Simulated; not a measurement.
**Effort and miss along a sweep of kpoints.mp_grid.grid: TiO₂ (P1, 6 atoms in the cell)**

```
TiO2
1.0
    4.59984     0.00000     0.00000
    0.00000     4.59984     0.00000
    0.00000     0.00000     2.95921
Ti O
2 4
Direct
  0.52041   0.54194   0.98945
  0.00234   0.00349   0.51007
  0.69805   0.68333   0.50101
  0.29070   0.28602   0.46086
  0.80925   0.17489   0.03371
  0.17924   0.81033   0.00490
```

Computed with HSE06, PAW files made with PBE (plane waves).

Base settings: basis.ecutwfc = 420 eV; kpoints.mp_grid.grid = 3 3 5; hamiltonian.xc = hse06; hamiltonian.pseudopotentials = {kind: paw} (an earlier, softer set of the program's PAW files); scf.occupations.method = fixed.

Misses are taken against the tightest run, 4 4 5, which need not be fully converged itself. The energy is the free energy per atom.

Core times come from one kind of shared machine and are given to one figure; runs under 30 s give none.

The starting cell comes from a database of computed structures (which also holds hypothetical and non-ambient phases and stackings), without a prior relaxation at this level. Its atoms were displaced at random from the sites of space group no. 136. In the base run, with a pressure of about 4 GPa the cell is away from its equilibrium volume at this level. In the base run, forces exceed 1 eV/Å.

```tsv
kpoints.mp_grid.grid	energy less reference (meV/atom)	largest difference in the force on any atom (eV/Å)	core time / reference (rough)
2 2 4	4.32	0.059	0.2
3 3 4	1.00	0.016	0.4
3 3 5	0.09	0.004	0.5
4 4 5	0.00	0.000	1
```

Coarsest setting among those run that, with all tighter ones, holds the energy within 2 meV/atom of the reference: 3 3 4, off by 1.0 meV/atom; it needs about 0.4 of the reference's time.

Coarsest setting among those run that, with all tighter ones, holds the energy within 0.5 meV/atom of the reference: 3 3 5, off by 0.09 meV/atom; its saving against the reference is no more than about a factor of 2 in time.

Keys are those of the program.
